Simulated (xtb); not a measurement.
xtb 6.7.1, GFN2-xTB: V(acac)(amdMe)2, charge 0, multiplicity 3, 45 atoms. The geometry is a generated start, not checked to be a minimum at this level.

| Quantity | Value |
|---|---|
| run flags | --grad |
| method | GFN2-xTB |
| --acc | 1 (default) |
| --etemp (K) | 300 (default) |
| basis functions | 111 |
| valence electrons | 114 |

Charge 0 and multiplicity 3 are set for this test and not shown to be the ground state. GFN-xTB has no spin term: --uhf 2 sets the occupations alone.

One run each on 1 thread. Values of broydamp tried: 0.02, 0.05, 0.1, 0.2, 0.4 (default), 0.6, 0.8, 1.

Question: Which value of broydamp needs the fewest SCC iterations, and what happens away from it?

Answer: Fewest SCC iterations, within one of each other: 0.1 with 17, 0.2 with 17. The count rises to 40 at 0.02. All converge to one solution.

```tsv
broydamp	SCC iterations	end
0.02	40	same solution
0.05	25	same solution
0.1	17	same solution
0.2	17	same solution
0.4 (default)	23	same solution
0.6	26	same solution
0.8	26	same solution
1	26	same solution
```
